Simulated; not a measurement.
The reference is CuI in the zinc blende structure (space group F-43m, No. 216; a = 5.939 Å). Axes: x, y, z lie along the cube axes.

Computed with PBEsol/PAW, no spin-orbit coupling.

A first run, uniaxial strain ε_zz = −0.96 %, gives secant values C11 ≈ 63 GPa and C12 ≈ 44 GPa from its stress. A second run applies isotropic strain +0.95 %.

### Question
What does linear elasticity predict for the bulk modulus −ΔP/(ΔV/V₀) in the second run, and what does the run give?

### Answer
Linear elasticity: (C11 + 2 C12)/3 = 50 GPa. The run gives 45 GPa; any difference comes from nonlinear terms at these strains and numerical noise.

Stability against distortions was not tested. All final runs are without spin polarisation.
